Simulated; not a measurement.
The parent structure is SnSe in the zinc blende structure (space group F-43m, No. 216; a hypothetical phase, not in the database extracts checked; relaxed with 0.1 eV smearing).

```
SnSe
1.0
    0.00000     3.32492     3.32492
    3.32492     0.00000     3.32492
    3.32492     3.32492     0.00000
Se Sn
1 1
Direct
  0.75000   0.75000   0.75000
  0.00000   0.00000   0.00000
```

Calculations: PBEsol, no SOC.

For the base:

The pressure is 0.0 GPa.

Modification: an isotropic linear strain of +5.24 %; the atoms relax in the strained cell.

Question: Predict the new pressure and valley order.

Answer: The pressure goes from zero to -3.8 GPa; the valley order (the lowest conduction-band minima on the path, energy above the VBM, named in the base's zone) comes out as X along ⟨100⟩ 0.27 eV; a point along ⟨110⟩, about 0.3 Å⁻¹ from Γ 1.47 eV; a point along ⟨111⟩, about 0.2 Å⁻¹ from Γ 1.56 eV.

The levels and masses belong to the bands next to the band gap. Whether these cells are dynamically stable was not tested. All final runs are without spin polarisation.
